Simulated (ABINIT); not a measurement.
ABINIT 10.0.3, DFT, PBE, plane waves, JTH v2.0 PBE PAW: bcc W, atoms displaced (W16), 16 atoms. Basis and mesh were picked for this test and aren't claimed converged.

```text
pseudos "W.GGA_PBE-JTH.xml"
acell 3*1.0 Angstrom
rprim
   6.3300000000    0.0000000000    0.0000000000
   0.0000000000    6.3300000000    0.0000000000
   0.0000000000    0.0000000000    6.3300000000
natom 16
ntypat 1
znucl 74
typat
1 1 1 1 1 1 1 1 1 1 1 1 1 1 1 1
xred
   0.9965570000    0.0010060000    0.9927860000
   0.2539140000    0.2465730000    0.2534450000
   0.0032640000    0.0053320000    0.5008260000
   0.2463430000    0.2482330000    0.7457460000
   0.9969260000    0.4949010000    0.9971000000
   0.2525570000    0.7512270000    0.2479200000
   0.9927750000    0.4903050000    0.4957550000
   0.2487880000    0.7515990000    0.7527350000
   0.4977200000    0.9982730000    0.9932910000
   0.7562590000    0.2523580000    0.2510710000
   0.5040800000    0.0054930000    0.5065250000
   0.7372480000    0.2457240000    0.7488270000
   0.5053540000    0.4915790000    0.9963700000
   0.7550120000    0.7521620000    0.2515610000
   0.5120130000    0.5047320000    0.5004230000
   0.7455430000    0.7469430000    0.7522050000
ecut 15.0
pawecutdg 30.0
pawovlp -1
nband 144
ngkpt 2 2 2
nshiftk 1
shiftk 0 0 0
nstep 100
tolvrs 1e-09
chkprim 0
chksymtnons 0
chksymbreak 0
occopt 3
tsmear 0.005
prtwf 0
prtden 0
prteig 0
prtebands 0
timopt -2
paral_kgb 1
np_spkpt 8
npband 6
npfft 1
bandpp 24
wfoptalg 114
```

The program reports k-points after symmetry: 8, bands: 144, symmetry operations: 1.

Machine: one whole node, AMD EPYC (Zen 5), 96 cores on 1 socket, no SMT, 12 L3 cache groups.

Wall times, medians of two to five repeats, each run alone on the node (launch to exit). Processes are pinned to neighbouring cores unless said otherwise. Build: conda-forge: MPICH, OpenBLAS, FFTW3, no OpenMP, no ScaLAPACK. Other compilers and libraries give other times. Scratch files lie in a memory file system.

Started as
```bash
OMP_NUM_THREADS=1 mpirun -np 48 abinit run.abi
```
(48 ranks, np_spkpt = 8, npband = 6, npfft = 1, bandpp = 24, wfoptalg = 114) it takes 16 s and 11 SCF iterations.

### Question
Predict the time once the run is changed to np_spkpt = 6, npband = 1, npfft = 8, bandpp = 1, wfoptalg = 14.

### Answer
About 27 s (2 runs within 1 %): 1.6× as long. The largest move is in vtorho less vtowfk (density, occupations, waiting between k-points): 1.5 s to 9.5 s. The 8 k-points don't divide evenly over 6 groups, so some ranks wait for others. The count of SCF iterations also rises, from 11 to 19. What the program resolved moves too: np_spkpt from 8 to 6, wfoptalg from 114 to 14, FFT grid from 45×45×45 to 45×48×48, fine FFT grid from 60×60×60 to 60×64×64. Change in the result: energy 0.0015 meV/atom, forces (largest component) 1.6 meV/Å, pressure 0.0057 GPa.
